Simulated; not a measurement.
A 121-atom cell of Si interstitial in corundum, charge +3, off equilibrium (a step of a relaxation). Level of theory: PBE, PAW (plane waves to 420 eV). 2×2×2 Γ-centred k-points, spin-polarised from a moment of 1 μB. The relaxation began from host sites, with small random moves. Other starts of this defect can end lower.

```
121
Lattice="9.618 0.000 0.000 -4.809 8.329 0.000 0.000 0.000 13.125" Properties=species:S:1:pos:R:3 pbc="T T T"
Al    -0.011    -0.009     2.331
Al     0.005     0.005     4.845
Al    -0.002     0.000     8.335
Al    -0.044    -0.125    10.843
Al    -0.065     2.923     0.244
Al    -0.002     2.804     4.155
Al     0.009     2.793     6.821
Al     0.010     2.788    10.659
Al     2.507     1.385     2.517
Al     2.430     1.391     6.329
Al     2.408     1.381     8.995
Al     2.546     1.490    12.857
O     -0.776     1.284     3.341
O     -1.667     2.861     9.867
O     -0.796     1.587    12.115
O     -1.470     2.783     5.472
O      1.497     0.035     3.335
O      0.705     1.251     9.827
O      0.747     1.518     5.501
O     -0.753     4.088    12.040
O      1.679     0.106     7.639
O      0.754     1.309     1.025
O      1.452     2.778    12.057
O      0.739     4.050     5.463
O      3.155     0.163     1.133
O      1.669     2.652     7.666
O      3.326    -0.001     9.858
O      1.645     2.854     3.252
O      3.877     1.382     7.665
O      3.128     2.660     1.107
Al    -2.404     4.221     1.970
Al    -2.402     4.171     4.652
Al    -2.400     4.154     8.490
Al    -2.408     4.176    11.170
Al    -2.304     6.980     0.231
Al    -2.381     6.942     4.155
Al    -2.391     6.919     6.824
Al    -2.347     6.897    10.639
Al     0.007     5.568     2.459
Al     0.002     5.551     6.309
Al     0.005     5.537     8.972
Al    -0.012     5.582    12.870
O     -3.166     5.501     3.242
O     -4.022     7.011     9.790
O     -3.139     5.722    12.036
O     -3.865     6.929     5.498
O     -0.943     4.184     3.287
O     -1.652     5.409     9.841
O     -1.666     5.670     5.460
O     -3.045     8.323    12.114
O     -0.736     4.274     7.655
O     -1.471     5.588     1.099
O     -0.926     6.963    12.026
O     -1.661     8.215     5.473
O      0.734     4.306     1.111
O     -0.736     6.819     7.658
O      0.930     4.154     9.839
O     -0.717     7.074     3.284
O      1.465     5.543     7.651
O      0.753     6.841     1.085
Al     4.849    -0.006     1.966
Al     4.815     0.006     4.654
Al     4.808    -0.008     8.489
Al     4.835     0.002    11.163
Al     4.830     2.807     0.264
Al     4.813     2.790     4.181
Al     4.812     2.767     6.834
Al     4.808     2.771    10.672
Al     7.181     1.492     2.513
Al     7.202     1.405     6.324
Al     7.197     1.386     8.985
Al     7.118     1.444    12.869
O      4.136     1.282     3.305
O      3.129     2.866     9.862
O      4.152     1.506    12.046
O      3.338     2.773     5.473
O      6.343     0.006     3.248
O      5.551     1.266     9.854
O      5.553     1.506     5.476
O      4.050     4.003    12.040
O      6.471     0.111     7.658
O      5.787     1.394     1.114
O      6.272     2.830    12.055
O      5.546     4.055     5.471
O      8.183     0.035     0.951
O      6.477     2.657     7.667
O      8.111    -0.053     9.784
O      6.455     2.953     3.301
O      8.679     1.396     7.636
O      7.923     2.678     1.138
Al     2.386     4.166     1.968
Al     2.407     4.163     4.650
Al     2.402     4.152     8.487
Al     2.391     4.151    11.163
Al     2.372     6.856     0.188
Al     2.391     6.929     4.157
Al     2.386     6.932     6.824
Al     2.357     6.883    10.638
Al     4.752     5.486     2.486
Al     4.802     5.529     6.317
Al     4.809     5.512     8.970
Al     4.795     5.469    12.815
O      1.675     5.433     3.284
O      0.713     7.043     9.840
O      1.620     5.638    12.017
O      0.935     6.943     5.463
O      3.853     4.131     3.294
O      3.127     5.407     9.810
O      3.137     5.662     5.475
O      1.699     8.209    12.040
O      4.075     4.262     7.657
O      3.365     5.552     1.105
O      3.800     6.735    11.935
O      3.129     8.213     5.500
O      5.544     4.354     1.094
O      4.073     6.809     7.634
O      5.745     4.162     9.858
O      4.085     7.009     3.335
O      6.284     5.533     7.654
O      5.500     7.124     0.944
Si     0.065     0.146    -0.050
```

Q: Which atoms (counted from 1) feel the largest forces, and how much energy is released by the end of this relaxation?

A: 
| atom | Fx | Fy | Fz | size (eV/Å) |
|---|---|---|---|---|
| O120 | 0.31 | -0.45 | 0.06 | 0.55 |
| O113 | 0.25 | 0.43 | 0.05 | 0.50 |
| O22 | 0.12 | 0.28 | -0.14 | 0.34 |
| O85 | -0.25 | 0.17 | -0.14 | 0.34 |
Relaxation lowers the energy by 0.059 eV.
